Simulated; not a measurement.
# Ba: alloy series

Start from Ba in the bcc (W type) structure (space group Im-3m, No. 229; a = 5.021 Å).

The other end (x = 1) is Cs in the bcc (W type) structure (space group Im-3m, No. 229): 116.73 Å³/atom, gap zero.

Cs replaces a fraction x of Ba; each row is one arrangement (x, atoms in the cell, starting space group or random), fully relaxed.

The values are results of plane-wave PAW DFT at the PBE level (unnamed code 420 eV), without spin-orbit coupling, not measurements.

```tsv
Cs fraction x	volume per atom (Å³/atom)
0	63.298
0.25 (P4/mmm, 4 atoms)	?
0.5 (Cmmm, 2 atoms)	81.882
0.5 (Cmme, 4 atoms)	82.687
0.75 (Cmmm, 4 atoms)	96.658
0.75 (Fm-3m, 4 atoms)	98.417
1	116.733
```

### Question
Fit V(x) = (1 − x) V(0) + x V(1) − b x(1 − x) with the ends held (b = 0 is Vegard's rule) to the rows shown and predict the withheld row.

### Answer
Least squares on the printed values gives b = 31.00 Å³/atom, against 76.657 Å³/atom from the straight line alone (largest residual 0.904 Å³/atom); this predicts 70.845 Å³/atom, and the run gives 71.048 Å³/atom, 0.203 higher.

Each cell is one ordered arrangement of few atoms, which overstates ordering effects compared with a random alloy. Stability against distortions was not tested. The base started in Cmcm and relaxed to Im-3m at this level. All final runs are without spin polarisation. An odd electron count without spin: CsBa3, CsBa and Cs3Ba.
